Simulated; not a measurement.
Start of a relaxation of Bi2Te3 on InTe (InTe a predicted or substrate-bound sheet, here free; layers strained to one cell):

```xyz
9
Lattice="4.3124 0.0000 0.0000 -2.1562 3.7346 0.0000 0.0000 0.0000 34.0800" Properties=species:S:1:pos:R:3 pbc="T T T"
Te     2.1562     1.2449     9.0000
In     0.0000     2.4897    10.3800
In     0.0000     2.4897    13.2000
Te     2.1562     1.2449    14.5800
Te     0.0000     0.0000    17.6800
Bi     0.0000     2.4897    19.3800
Te     2.1562     1.2449    21.3800
Bi     0.0000     0.0000    23.3800
Te     0.0000     2.4897    25.0800
```

Method: PBE+D3(BJ) (plane waves to 420 eV, PAW). Spin–orbit coupling is left out. Its k-point mesh 9×9×1, Fermi–Dirac width 0.01 eV. A dipole correction is on.

Held fixed: the whole cell; free forces relaxed under 0.012 eV/Å.

What does it relax into, and how much energy is released?

The energy falls by 0.056 eV, and the end has space group P3m1, which the start had and the run cannot lower; the largest move of an atom within the cell is 0.167 Å (Te5).

```xyz
9
Lattice="4.3124 0.0000 0.0000 -2.1562 3.7346 0.0000 0.0000 0.0000 34.0800" Properties=species:S:1:pos:R:3 pbc="T T T"
Te     2.1562     1.2449     9.0486
In     0.0000     2.4897    10.4543
In     0.0000     2.4897    13.2449
Te     2.1562     1.2449    14.6516
Te     0.0000     0.0000    17.5129
Bi     0.0000     2.4897    19.2724
Te     2.1562     1.2449    21.3306
Bi     0.0000     0.0000    23.3937
Te     0.0000     2.4897    25.1510
```
